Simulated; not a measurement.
```xyz
4
Lattice="2.0162 -5.6425 0.0000 2.0162 5.6425 0.0000 0.0000 0.0000 4.0375" Properties=species:S:1:pos:R:3 pbc="T T T"
Sn     2.0162    -4.2644     1.0094
Sn     2.0162     4.2644     3.0282
S      2.0162    -1.6654     1.0094
S      2.0162     1.6654     3.0282
```

No spin polarisation.

Method: plane-wave PAW DFT at the PBE-D3(BJ) level (unnamed code 420 eV), no spin-orbit coupling, earlier PAW set. Γ-centred 9×9×8 mesh, Fermi–Dirac width 0.05 eV.

### Question
Predict the band gap, gap character and pressure.

### Answer
The band gap is 0.07 eV. The gap character is indirect, Σ₀ → Y and the pressure (mean of the normal stresses, compression positive) is 0.77 GPa.

The cells carry an imposed strain or load. Stability against distortions was not tested. The cell was made from SnS (space group Cmcm, No. 63; a molecular crystal) by this change: isotropic strain −0.55 %. The zero or small gap of SnS can change with the level of theory.
